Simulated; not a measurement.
Related cells compared by their work function (top / bottom face where they differ).

Cell A: a slab of Cu (fcc, Fm-3m) cut along (100), 5 atoms, square cell of 2.57 Å (6.6 Å²), symmetry P4/mmm, 7.2 Å thick under 16 Å of vacuum, in-plane vectors held at the crystal's; planes from bottom to top: Cu × 5; all atoms within 0.5 Å of the crystal's sites, so no reconstruction; spin state with PBE: run without spin, k-point mesh 18×18×1.
```yaml
crystal:
  lattice:
    - [2.56669, 0.00000, 0.00000]
    - [0.00000, 2.56669, 0.00000]
    - [0.00000, 0.00000, 23.25970]
  atoms:
    - { symbol: Cu, position: [0.00000, 0.00000, 0.34625] }
    - { symbol: Cu, position: [0.50000, 0.50000, 0.42166] }
    - { symbol: Cu, position: [0.00000, 0.00000, 0.50000] }
    - { symbol: Cu, position: [0.50000, 0.50000, 0.57834] }
    - { symbol: Cu, position: [0.00000, 0.00000, 0.65375] }
```

Cell B: a slab of Cu (fcc, Fm-3m) cut along (100), 9 atoms, square cell of 2.57 Å (6.6 Å²), symmetry P4/mmm, 14.4 Å thick under 16 Å of vacuum, in-plane vectors held at the crystal's; planes from bottom to top: Cu × 9; all atoms within 0.5 Å of the crystal's sites, so no reconstruction; spin state with PBE: run without spin, k-point mesh 18×18×1.
```
CELL_PARAMETERS angstrom
      2.56669     0.00000     0.00000
      0.00000     2.56669     0.00000
      0.00000     0.00000    30.51940
ATOMIC_POSITIONS crystal
  Cu 0.00000 0.00000 0.26366
  Cu 0.50000 0.50000 0.32129
  Cu 0.00000 0.00000 0.38102
  Cu 0.50000 0.50000 0.44053
  Cu 0.00000 0.00000 0.50000
  Cu 0.50000 0.50000 0.55947
  Cu 0.00000 0.00000 0.61898
  Cu 0.50000 0.50000 0.67871
  Cu 0.00000 0.00000 0.73634
```

Cell C: a slab of Cu (fcc, Fm-3m) cut along (100), 15 atoms, square cell of 2.57 Å (6.6 Å²), symmetry P4/mmm, 25.3 Å thick under 16 Å of vacuum, in-plane vectors held at the crystal's; planes from bottom to top: Cu × 15; all atoms within 0.5 Å of the crystal's sites, so no reconstruction; spin state with PBE: run without spin, k-point mesh 18×18×1.
```
Cu
1.0
    2.56669     0.00000     0.00000
    0.00000     2.56669     0.00000
    0.00000     0.00000    41.40894
Cu
15
Direct
  0.00000   0.00000   0.19448
  0.50000   0.50000   0.23693
  0.00000   0.00000   0.28093
  0.50000   0.50000   0.32480
  0.00000   0.00000   0.36859
  0.50000   0.50000   0.41240
  0.00000   0.00000   0.45619
  0.50000   0.50000   0.50000
  0.00000   0.00000   0.54381
  0.50000   0.50000   0.58760
  0.00000   0.00000   0.63141
  0.50000   0.50000   0.67520
  0.00000   0.00000   0.71907
  0.50000   0.50000   0.76307
  0.00000   0.00000   0.80552
```

Computed with an electronic-structure code (plane waves, PAW), the program's default PAW set, cutoff 420 eV, 500 eV for r2SCAN. The structures are at rest with PBE, within the held lattices; other levels are single points on them. Neutral cells; Fermi-Dirac smearing of at most 0.10 eV in the solids, energies taken to zero width. The lattices are those relaxed with PBE, so at other levels the solids can be strained, which adds to the spread. Cells are local rest points, mostly with their start's symmetry. No correction for cell size. A dispersion term ran beside these levels; it doesn't touch the electrons. Vacuum level less Fermi level; the slabs are metallic.

Question: Give the work function (top / bottom face where they differ) (eV) at the level r2SCAN, cell by cell.

Answer: 
```csv
cell,r2SCAN
A,4.47
B,4.54
C,4.53
```

With r2SCAN the value is lowest for A, the thinnest slab; B and C agree to about 0.01 eV, too close to rank. All three are the same face, so the differences come from the slab's thickness and the numerics.

Question: And at the other levels?

Answer: 
| cell | PBE |
|---|---|
| A | 4.48 |
| B | 4.54 |
| C | 4.53 |

With PBE too the value is lowest for A, and B and C agree to about 0.01 eV.

The program is a code for electronic structure.
